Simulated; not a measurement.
## What pressure 0.3 GPa does to Bi2Te3

The reference is Bi₂Te₃ in the Bi2Te3 type structure (space group R-3m, No. 166; a = 4.395 Å, c = 31.384 Å (hexagonal axes)).

Perturbation: cell and atoms relaxed at a pressure of 0.3 GPa.

Method: r2SCAN+rVV10/PAW, no spin-orbit coupling. Γ-centred 9×9×9 mesh, Fermi–Dirac width 0.05 eV.

```json
[
 {"quantity": "volume per atom", "base": "34.99 Å³", "changed": "34.64 Å³", "shift": "-0.35 Å³"},
 {"quantity": "lattice parameter a", "base": "4.395 Å", "changed": "4.387 Å", "shift": "-0.008 Å"},
 {"quantity": "c/a ratio", "base": "7.142", "changed": "7.108", "shift": "-0.034"},
 {"quantity": "shortest interatomic distance", "base": "3.061 Å", "changed": "3.058 Å", "shift": "-0.003 Å"},
 {"quantity": "band gap", "base": "0.68 eV", "changed": "0.64 eV", "shift": "-0.04 eV"},
 {"quantity": "gap character", "base": "direct at Γ", "changed": "direct at Γ", "shift": "–"},
 {"quantity": "width of the top valence band", "base": "1.29 eV", "changed": "1.37 eV", "shift": "+0.08 eV"},
 {"quantity": "electron mass", "base": "0.43 mₑ along c, 0.090 mₑ across (at Γ)", "changed": "0.39 mₑ along c, 0.089 mₑ across (at Γ)", "shift": "–"},
 {"quantity": "hole mass", "base": "0.43 mₑ along c, 0.12 mₑ across (at Γ)", "changed": "0.40 mₑ along c, 0.10 mₑ across (at Γ)", "shift": "–"},
 {"quantity": "valence-band top at Γ (three highest levels, from the VBM)", "base": "0.00, -0.85, -0.85 eV", "changed": "0.00, -0.89, -0.89 eV", "shift": "–"}
]
```

Final structure:

```
CELL_PARAMETERS angstrom
      2.19330     1.26630    10.39289
     -2.19330     1.26630    10.39289
      0.00000    -2.53261    10.39289
ATOMIC_POSITIONS crystal
  Bi 0.39865 0.39865 0.39865
  Bi 0.60135 0.60135 0.60135
  Te 0.00000 0.00000 0.00000
  Te 0.21305 0.21305 0.21305
  Te 0.78695 0.78695 0.78695
```

Spin-orbit coupling, missing from these scalar runs, inverts the band edges at Γ in Bi₂Te₃ and makes the gap much smaller. The gaps, their character, the masses and their shifts under pressure therefore describe the scalar model, not the real material. Load acts through the strain it causes; cell and atoms are relaxed under it. Effective masses come from finite differences of ±0.01 Å⁻¹. No phonon test of stability was made.
